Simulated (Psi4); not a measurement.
Psi4 1.11, unrestricted TPSS/def2-svp: Re(CO)5, charge 0, multiplicity 2, 11 atoms. The geometry is a generated start, not checked to be a minimum at this level.

```yaml
task: energy
method: tpss
basis: def2-svp
memory: 3 GB
maxiter: 100
keys_of_the_molecule_block: symmetry c1
scf_type: df (default)
e_convergence: 1e-06 (default)
d_convergence: 1e-06 (default)
dft_radial_points: 75 (default)
dft_spherical_points: 302 (default)
effective_core_potentials: those of the basis set, past Kr
basis_functions: 172
grid_points: 236237
```

```xyz
11

Re    -0.0106    -0.1024    -0.0103
O      2.0665    -1.2300     2.0249
C      1.3205    -0.7734     1.2928
O     -2.2238    -0.2123    -2.2034
C     -1.4200    -0.1262    -1.4001
O      0.3562     3.0017     0.3744
C      0.2240     1.8758     0.2329
O      2.0304    -0.7507    -2.2765
C      1.3036    -0.4608    -1.4474
O     -2.2288    -0.7565     2.0798
C     -1.4180    -0.4654     1.3330
```

Charge 0 and multiplicity 2 are set for this test and not shown to be the ground state.

With the defaults (diis = true, scf_initial_accelerator = adiis, damping_percentage = 0, diis_start = 1, level_shift = 0, level_shift_cutoff = 0.01, diis_max_vecs = 10, guess = auto, which took SAD) it converges in 13 SCF iterations. One run each on 2 threads, with these changes:
- diis_start = 4
- diis_max_vecs = 6
- diis_max_vecs = 20
- guess = modhuckel
- diis_max_vecs = 3
- diis = false, scf_initial_accelerator = none, damping_percentage = 60
- guess = core
- level_shift = 0.5, level_shift_cutoff = 0.001
- scf_initial_accelerator = none

Which of these changes keep the SCF from converging, or lead it to another solution?

No convergence: diis = false, scf_initial_accelerator = none, damping_percentage = 60 (the run ends without SCF convergence in 100 iterations). The rest reach the solution of the defaults.

```csv
setting,SCF iterations,end
the defaults,13,same solution
"level_shift = 0.5, level_shift_cutoff = 0.001",13,same solution
diis_max_vecs = 20,13,same solution
scf_initial_accelerator = none,13,same solution
diis_max_vecs = 6,15,same solution
guess = modhuckel,17,same solution
guess = core,19,same solution
diis_start = 4,25,same solution
diis_max_vecs = 3,41,same solution
"diis = false, scf_initial_accelerator = none, damping_percentage = 60",100,no convergence
```

1 further run of the study ended by our limits or in an error and is left out.
